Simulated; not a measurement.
The reference is AlP in the zinc blende structure (space group F-43m, No. 216; a = 5.479 Å).

The other end (x = 1) is BP in the zinc blende structure (space group F-43m, No. 216): 11.67 Å³/atom, gap 1.41 eV.

The values are results of r2SCAN (PAW; 500 eV plane waves; no spin-orbit coupling), not measurements.

Base values:

The band gap is 1.93 eV and the valence-band top at Γ comes out as 0.00, 0.00, 0.00 eV.

The change: B replaces 50.0 % of the Al, ordered in a cell of 4 atoms (starting symmetry R3m) and fully relaxed.

Starting cell:

```
CELL_PARAMETERS angstrom
     -2.52574     2.52574     0.00000
     -2.52574     0.00000    -2.52574
     -5.05147    -2.52574     2.52574
ATOMIC_POSITIONS crystal
  P  0.37500 0.37500 0.87500
  P  0.87500 0.87500 0.37500
  B  0.00000 0.00000 0.00000
  Al 0.50000 0.50000 0.50000
```

Task: What happens to the mean first-shell distances, band gap, mixing energy and valence-band top at Γ?

Result: The mean first-shell distances is Al–P 2.291 Å (end compound 2.372 Å), B–P 2.091 Å (end compound 1.964 Å); the band gap falls by 1.03 eV (1.93 eV → 0.90 eV); the mixing energy comes out as +0.317 eV/atom; the valence-band top at Γ (three highest levels, from the VBM) changes from 0.00, 0.00, 0.00 eV to 0.00, 0.00, -0.87 eV.

Each cell is one ordered arrangement of few atoms, which overstates ordering effects compared with a random alloy. No phonon test of stability was made.
